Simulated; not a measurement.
```
CELL_PARAMETERS angstrom
      0.01406    -4.19366    -4.19366
      0.00000    -4.20806     4.20806
     -8.41050     0.01406     0.01406
ATOMIC_POSITIONS crystal
  Ti 0.25862 0.50000 0.37847
  Si 0.75849 0.00000 0.87924
  Ti 0.75999 0.50000 0.36047
  Ti 0.27125 0.00000 0.87254
  Ti 0.00774 0.24918 0.11655
  Ti 0.50931 0.74666 0.62390
  Ti 0.00774 0.75082 0.11655
  Ti 0.50931 0.25334 0.62390
  Si 0.50181 0.50000 0.99765
  Ti 0.99767 0.00000 0.50522
  Ti 0.00127 0.50000 0.75672
  Ti 0.50608 0.00000 0.24401
  N  0.98040 0.22503 0.88172
  N  0.49193 0.74084 0.38518
  N  0.74106 0.50000 0.12722
  N  0.26195 0.00000 0.63776
  N  0.26465 0.50000 0.61709
  N  0.76077 0.00000 0.10056
  N  0.50082 0.24488 0.87994
  N  0.98949 0.73772 0.36661
  N  0.98040 0.77497 0.88172
  N  0.49193 0.25916 0.38518
  N  0.24733 0.50000 0.11358
  N  0.73866 0.00000 0.65239
  N  0.73752 0.50000 0.62656
  N  0.23350 0.00000 0.12270
  N  0.50082 0.75512 0.87994
  N  0.98949 0.26228 0.36661
```

Levels used, each named beside its values: PBE (plane waves to 420 eV, PAW); HSE06 (plane waves to 420 eV, PAW). Geometries and values that name no level are of the first. No spin–orbit coupling; the runs are not spin-polarised; PBE gaps are too small against experiment. Its k-point mesh 4×4×3, Fermi–Dirac width 0.01 eV. HSE06 ran on meshes of its own (3×3×2); its edges and gaps are taken over the mesh and over extra points off it, mostly where PBE has its edges.

**Question.** Give the composition and order of this alloy cell, and its volume, bond lengths and gap.

**Answer.** A 28-atom cell of (Si,Ti)3N4 started in the spinel nitride structure, site fractions Si 0.167, Ti 0.833, short-range order +0.10 in the first shell of the mixed sites (0 is random, a negative value favours unlike neighbours), space group Pm at the end.
```
Item                                                                                   Value
----------------------------------------------  --------------------------------------------
volume per atom                                                                     10.60 Å³
N–Ti bonds                                      2.042 Å on average, from 1.905 to 2.243 (54)
N–Si bonds                                      1.896 Å on average, from 1.785 to 2.112 (10)
PBE gap over the mesh and a search of the zone                                       0.66 eV
HSE06 gap (3×3×2 mesh)                                                               1.66 eV
```
